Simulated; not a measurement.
Input for (AlN)2/(GaN)6 wurtzite (10-10) superlattice on AlN:

Input:
```yaml
crystal:
  lattice:
    - [3.130228809, 0.0, 0.0]
    - [0.0, 5.018152856, 0.0]
    - [0.0, 0.0, 22.564304958]
  atoms:
    - { symbol: Al, position: [0.0, 0.0, 0.0] }
    - { symbol: N, position: [0.0, 0.376, 0.0] }
    - { symbol: Al, position: [0.5, 0.5, 0.0400467] }
    - { symbol: N, position: [0.5, 0.876, 0.0400467] }
    - { symbol: Al, position: [0.5, 0.0, 0.1201402] }
    - { symbol: N, position: [0.5, 0.376, 0.1201402] }
    - { symbol: Al, position: [0.0, 0.5, 0.1601869] }
    - { symbol: N, position: [0.0, 0.876, 0.1601869] }
    - { symbol: Ga, position: [0.0, 0.0, 0.2424403] }
    - { symbol: N, position: [0.0, 0.376, 0.2424403] }
    - { symbol: Ga, position: [0.5, 0.5, 0.2846469] }
    - { symbol: N, position: [0.5, 0.876, 0.2846469] }
    - { symbol: Ga, position: [0.5, 0.0, 0.3690602] }
    - { symbol: N, position: [0.5, 0.376, 0.3690602] }
    - { symbol: Ga, position: [0.0, 0.5, 0.4112668] }
    - { symbol: N, position: [0.0, 0.876, 0.4112668] }
    - { symbol: Ga, position: [0.0, 0.0, 0.4956802] }
    - { symbol: N, position: [0.0, 0.376, 0.4956802] }
    - { symbol: Ga, position: [0.5, 0.5, 0.5378868] }
    - { symbol: N, position: [0.5, 0.876, 0.5378868] }
    - { symbol: Ga, position: [0.5, 0.0, 0.6223001] }
    - { symbol: N, position: [0.5, 0.376, 0.6223001] }
    - { symbol: Ga, position: [0.0, 0.5, 0.6645067] }
    - { symbol: N, position: [0.0, 0.876, 0.6645067] }
    - { symbol: Ga, position: [0.0, 0.0, 0.74892] }
    - { symbol: N, position: [0.0, 0.376, 0.74892] }
    - { symbol: Ga, position: [0.5, 0.5, 0.7911266] }
    - { symbol: N, position: [0.5, 0.876, 0.7911266] }
    - { symbol: Ga, position: [0.5, 0.0, 0.87554] }
    - { symbol: N, position: [0.5, 0.376, 0.87554] }
    - { symbol: Ga, position: [0.0, 0.5, 0.9177466] }
    - { symbol: N, position: [0.0, 0.876, 0.9177466] }
basis:
  ecutwfc: 420
  ecutrho_ratio: 4
  xc_grid: 2
kpoints:
  mp_grid: { grid: [8, 5, 1] }
hamiltonian:
  xc: pbe
  dispersion: none
  pseudopotentials: { kind: paw }
scf:
  n_extra_bands: 19
  occupations: { method: fermi_dirac, width: 0.01 }
output:
  forces: true
  stress: true
  eigenstates:
    kpoints:
      - [0, 0, 0]
      - [0, 0, 0.5]
      - [0.5, 0.5, 0]
      - [0.5, 0, 0]
      - [0, 0.5, 0]
    e_range: [-4.0, 6.0]
    localisation: true
relax:
  f_tol: 0.02
  max_steps: 60
  cell: { fix: [a, b, angles], stress_tol: 0.08 }
```

These are PBE (plane waves to 420 eV, PAW) values and carry that method's errors. Spin–orbit coupling is left out. Its k-point mesh 8×5×1, Fermi–Dirac width 0.01 eV.

Question: Write the closing report of this run, without the band table and long remarks, to eight decimals at most.

Answer: 
```
SCF converged after 6 iterations
Free energy (F): -53711.185151 eV
Harris-Foulkes:  -53711.185151 eV  (|F-HF|=1.46e-11)
Internal energy: -53711.185151 eV  (E = F + TS)
E sigma→0 (E₀):  -53711.185151 eV
Fermi energy:    10.584257 eV
--- Per-component energies (eV) ---
  E_band       = -12.241597
  E_kinetic    = 3612.132176
  E_local      = -41557.288508  (includes V_loc(G=0)·N_el)
  E_nonlocal   = 5915.954793
  E_hartree    = 19702.545508
  E_xc         = -1955.832273
  E_vxc        = -2045.496941  (∫ρ·V_xc dr)
  E_paw        = -27825.866915  (= ΣΔE_a)
  E_vpaw       = -5342.634588  (= ΣTr[D̂ρ^β])
  E_aug_tail   = 0.000616  (compensation charges beyond the density's cutoff)
  E_ewald      = -11602.830548
  E_smearing   = 0.000000  (= −TS)
  E_closure    = 0.000000  (closes the sum)
  Σ components = -53711.185151   (vs F -53711.185151, Δ=0.00e0)
--- Forces (eV/Å), atoms counted from 1 ---
  atom   1  Al    0.00000000     0.00201964     0.00599320
  atom   2  N      0.00000000    -0.00496919     0.00677633
  atom   3  Al     0.00000000    -0.00498770     0.00214881
  atom   4  N      0.00000000     0.00653461     0.00524297
  atom   5  Al     0.00000000    -0.00498770    -0.00214881
  atom   6  N      0.00000000     0.00653461    -0.00524297
  atom   7  Al    0.00000000     0.00201964    -0.00599320
  atom   8  N      0.00000000    -0.00496919    -0.00677633
  atom   9  Ga     0.00000000    -0.00742329     0.00972064
  atom  10  N      0.00000000     0.00537133     0.00175304
  atom  11  Ga     0.00000000     0.00338074     0.00517890
  atom  12  N      0.00000000     0.00159210    -0.00672123
  atom  13  Ga     0.00000000    -0.00083476     0.00513105
  atom  14  N      0.00000000    -0.00015733    -0.00004815
  atom  15  Ga     0.00000000    -0.00116963     0.00038174
  atom  16  N     0.00000000     0.00084169    -0.00530387
  atom  17  Ga     0.00000000    -0.00056316     0.00292190
  atom  18  N      0.00000000     0.00076189     0.00239528
  atom  19  Ga     0.00000000    -0.00099898    -0.00207957
  atom  20  N      0.00000000     0.00064491    -0.00322358
  atom  21  Ga     0.00000000    -0.00099898     0.00207957
  atom  22  N      0.00000000     0.00064491     0.00322358
  atom  23  Ga     0.00000000    -0.00056316    -0.00292190
  atom  24  N      0.00000000     0.00076189    -0.00239528
  atom  25  Ga     0.00000000    -0.00116963    -0.00038174
  atom  26  N     0.00000000     0.00084169     0.00530387
  atom  27  Ga     0.00000000    -0.00083476    -0.00513105
  atom  28  N      0.00000000    -0.00015733     0.00004815
  atom  29  Ga     0.00000000     0.00338074    -0.00517890
  atom  30  N      0.00000000     0.00159210     0.00672123
  atom  31  Ga     0.00000000    -0.00742329    -0.00972064
  atom  32  N      0.00000000     0.00537133    -0.00175304
  max |Σ_I F_I| component: 8.57e-5 eV/Å
--- Stress (GPa, compression-positive) ---
        8.418952      0.000000       0.000000
       0.000000      12.676969       0.000000
        0.000000       0.000000       0.010442
  P = ⅓ Tr σ = 7.0355 GPa (70.355 kbar)
--- Relaxed structure (5 steps of the walk, 4 accepted, 1 SCFs on fresh bases) ---
  F+E_penalty+E_count = -53711.18515076 eV   max|allowed force component| = 9.721e-3 eV/Å   (the final SCF, on the basis selected at the relaxed cell)
  cell:  # Å, volume = 353.7579 Å³
    - [3.13022881, 0.0, 0.0]
    - [0.0, 5.01815286, 0.0]
    - [0.0, 0.0, 22.52092315]
  atoms:
    - { symbol: Al, position: [0.0, -0.00595640, -0.00018246] }
    - { symbol: N, position: [0.0, 0.37287830, 0.00093464] }
    - { symbol: Al, position: [0.5, 0.49372666, 0.04026596] }
    - { symbol: N, position: [0.5, 0.87390143, 0.03967287] }
    - { symbol: Al, position: [0.5, -0.00627334, 0.11992092] }
    - { symbol: N, position: [0.5, 0.37390143, 0.12051400] }
    - { symbol: Al, position: [0.0, 0.49404360, 0.16036934] }
    - { symbol: N, position: [0.0, 0.87287830, 0.15925223] }
    - { symbol: Ga, position: [0.0, -0.00362402, 0.24215751] }
    - { symbol: N, position: [0.0, 0.38310845, 0.24054982] }
    - { symbol: Ga, position: [0.5, 0.49611448, 0.28495705] }
    - { symbol: N, position: [0.5, 0.88173186, 0.28610822] }
    - { symbol: Ga, position: [0.5, -0.00285987, 0.36880969] }
    - { symbol: N, position: [0.5, 0.38184564, 0.36778480] }
    - { symbol: Ga, position: [0.0, 0.49717106, 0.41161720] }
    - { symbol: N, position: [0.0, 0.88183293, 0.41261826] }
    - { symbol: Ga, position: [0.0, -0.00280381, 0.49536349] }
    - { symbol: N, position: [0.0, 0.38187087, 0.49439757] }
    - { symbol: Ga, position: [0.5, 0.49719520, 0.53823593] }
    - { symbol: N, position: [0.5, 0.88186722, 0.53918790] }
    - { symbol: Ga, position: [0.5, -0.00280480, 0.62195094] }
    - { symbol: N, position: [0.5, 0.38186722, 0.62099897] }
    - { symbol: Ga, position: [0.0, 0.49719619, 0.66482338] }
    - { symbol: N, position: [0.0, 0.88187087, 0.66578930] }
    - { symbol: Ga, position: [0.0, -0.00282894, 0.74856967] }
    - { symbol: N, position: [0.0, 0.38183293, 0.74756862] }
    - { symbol: Ga, position: [0.5, 0.49714013, 0.79137718] }
    - { symbol: N, position: [0.5, 0.88184564, 0.79240207] }
    - { symbol: Ga, position: [0.5, -0.00388552, 0.87522983] }
    - { symbol: N, position: [0.5, 0.38173186, 0.87407866] }
    - { symbol: Ga, position: [0.0, 0.49637598, 0.91802937] }
    - { symbol: N, position: [0.0, 0.88310845, 0.91963705] }
```

Cost: about 5 core-minutes (a rough figure).
